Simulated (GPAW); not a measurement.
A self-consistent single point of CuGaSe2 (I-42d, 8 atoms in the cell) with GPAW.

Method of the run: PBE+U, GPAW PAW datasets PBE (gpaw-data 1.0.1) (plane waves; GPAW 25.7.0).

```
CuGaSe2
1.0
   -2.77695     2.77695     5.45490
    2.77695    -2.77695     5.45490
    2.77695     2.77695    -5.45490
Ga Cu Se
2 2 4
Direct
  0.50000   0.50000   0.00000
  0.25000   0.75000   0.50000
  0.00000   0.00000   0.00000
  0.75000   0.25000   0.50000
  0.87500   0.87500   0.50000
  0.12500   0.62500   0.00000
  0.37500   0.37500   0.50000
  0.62500   0.12500   0.00000
```

Reference input (self-consistent single point, DFT PBE, plane waves, GPAW PAW datasets PBE (gpaw-data 1.0.1)): mode = pw; ecut = 800 eV; xc = PBE; kpts = 3 3 3; mesh shift (steps) = 0 0 0; occupations.name = methfessel-paxton; occupations.width = 0.05 eV; occupations.order = 0; nbands = -8; convergence.density = 1e-05 e/electron; convergence.bands = -6; symmetry.symmorphic = false. This run's input differs from it in these lines:

```diff
@@ -20,2 +20,3 @@
             xc='PBE',
+            setups={'Cu': ':d,8.0'},
             kpts=(3, 3, 3),
```

Output (repeated stretches shortened):

```
     iter     time        total  log10-change:
                         energy   eigst   dens
iter:   1 --:--:--   -30.844213   +0.30
iter:   2 --:--:--   -30.743557   -1.32  -1.17
iter:   3 --:--:--   -30.439904   -1.30  -1.19
iter:   4 --:--:--   -30.429027   -2.40  -1.56
iter:   5 --:--:--   -30.583323   -1.19  -1.64
iter:   6 --:--:--   -30.369377   -2.09  -2.01
iter:   7 --:--:--   -30.420325   -1.63  -2.18
iter:   8 --:--:--   -30.363447   -3.01  -2.31
iter:   9 --:--:--   -30.345817   -2.85  -2.52
iter:  10 --:--:--   -30.356163c  -3.41  -2.71
iter:  11 --:--:--   -30.344744c  -3.16  -2.69
iter:  12 --:--:--   -30.343959c  -4.00  -3.05
iter:  13 --:--:--   -30.343958c  -4.76  -3.17
iter:  14 --:--:--   -30.343766c  -4.26  -3.37
iter:  15 --:--:--   -30.343752c  -6.32  -4.12
iter:  16 --:--:--   -30.343750c  -6.48  -4.22
iter:  17 --:--:--   -30.343751c  -7.30  -4.25
iter:  18 --:--:--   -30.343751c  -7.72c -4.31
iter:  19 --:--:--   -30.343751c  -7.67c -4.44
iter:  20 --:--:--   -30.343751c  -8.01c -4.52
iter:  21 --:--:--   -30.343751c  -8.85c -4.87
iter:  22 --:--:--   -30.343751c  -8.71c -5.01c
Converged after 22 iterations.

Dipole moment: (0.590045, -0.590045, 0.000000) |e|*Ang

Energy contributions relative to reference atoms: (reference = -460226.375262)

Kinetic:       +137.000836
Potential:     -121.748536
External:        +0.000000
XC:             -45.441914
Entropy (-ST):   -0.000000
Local:           -0.154137
SIC:             +0.000000
--------------------------
Free energy:    -30.343751
Extrapolated:   -30.343751

Showing only first 2 kpts
 Kpt  Band  Eigenvalues  Occupancy
  0    24      5.06185    2.00000
  0    25      5.16754    2.00000
  0    26      6.23207    0.00000
  0    27      7.50224    0.00000

  1    24      4.28804    2.00000
  1    25      4.77744    2.00000
  1    26      7.55069    0.00000
  1    27      7.74685    0.00000

Fermi level: 5.52459

Gap: 1.065 eV
Transition (v -> c):
   [... lines left out ...]
  2 Cu    0.00000    0.00000    0.00000
  3 Cu    0.00000    0.00000    0.00000
  4 Se    0.15449    0.00000    0.00000
  5 Se    0.00000   -0.15449    0.00000
  6 Se   -0.15449    0.00000    0.00000
  7 Se    0.00000    0.15449    0.00000

Stress tensor:
    -0.044794     0.000000     0.000000
     0.000000    -0.044794    -0.000000
     0.000000    -0.000000    -0.043145
Stress (GPa, Voigt): [-7.1768 -7.1768 -6.9127 -0.      0.      0.    ]
```

The run converged in 22 iterations. GPAW prints stress with tension positive. Against the reference run the pressure goes from 6.28 to 7.09 GPa, the largest force goes from 0.472 to 0.154 eV/Å and the gap on the mesh goes from 0.412 to 1.065 eV.

The starting cell has typed, rounded lattice constants, without a prior relaxation at this level. Its lattice was rescaled by a random factor within 2.5 % of one. Spin polarisation is off. The U value is a test value, and it acts on the Cu 3d shell, which is nominally full here (Cu⁺, d¹⁰). With a pressure of about 7 GPa the cell is away from its equilibrium volume at this level.

Cost on one core of a shared machine: roughly 50 s.
